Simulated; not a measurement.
## Short convergence ladders for LiC (Immm, 4 atoms in the cell)

```xyz
4
Lattice="-1.8047 2.4130 2.6787 1.8047 -2.4130 2.6787 1.8047 2.4130 -2.6787" Properties=species:S:1:pos:R:3 pbc="T T T"
Li     0.0000     2.4130     1.2821
Li     1.8047     0.0000     1.3966
C      0.0000     4.1974     0.0000
C      0.0000     0.6286     0.0000
```

Base method: LDA (PW92), default PAW files made with PBE (plane waves).

Base settings: basis.ecutwfc = 420 eV; kpoints.mp_grid.grid = 9 9 9; hamiltonian.xc = lda; hamiltonian.pseudopotentials = {kind: paw} (the program's default PAW files); scf.occupations.method = fermi_dirac; scf.occupations.width = 0.02 eV.

Core times come from one kind of shared machine, to one figure; runs under 30 s give none.

**Zone-centre phonons against the mesh**

In this ladder: scf.occupations.method = fixed; scf.occupations.width = default; phonons.method = dfpt; phonons.dielectric = true; phonons.rigid_motions = translations.

Frequencies are those of the unrelaxed cell, without the LO-TO term of polar crystals.

Only quantities that move along the ladder and can be compared are tabulated.

```tsv
kpoints.mp_grid.grid	highest zone-centre frequency (cm⁻¹)	core time / last (rough)
3 3 3	1871.6	–
4 4 4	1868.6	0.08
5 5 5	1868.0	–
7 7 7	1867.9	0.1
11 11 11	1867.9	0.8
13 13 13	1867.9	1
```

Coarsest kpoints.mp_grid.grid that holds the highest zone-centre frequency within 2 cm⁻¹ of the last step, with all finer ones: 4 4 4, at about 0.08 of the last step's time; the step before is off by 3.6 cm⁻¹.

**The dielectric constant against the mesh**

In this ladder: scf.occupations.method = fixed; scf.occupations.width = default; dielectric = true; dielectric.field_mesh = kpoints.

Only quantities that move along the ladder and can be compared are tabulated.

| kpoints.mp_grid.grid | mean ε∞ | core time / last (rough) |
|---|---|---|
| 3 3 3 | 3.248 | – |
| 5 5 5 | 3.362 | – |
| 7 7 7 | 3.372 | 0.06 |
| 11 11 11 | 3.373 | 0.2 |
| 17 17 17 | 3.373 | 1 |

Coarsest kpoints.mp_grid.grid that holds the mean ε∞ within 0.1 of the last step, with all finer ones: 5 5 5; the step before is off by 0.12.

On the base run: the starting cell comes from a database of computed structures (which also holds hypothetical and non-ambient phases and stackings), without a prior relaxation at this level. Its lattice was rescaled by up to half a per cent. In the base run, with a pressure of about -4 GPa the cell is away from its equilibrium volume at this level.

Keys are those of the program.
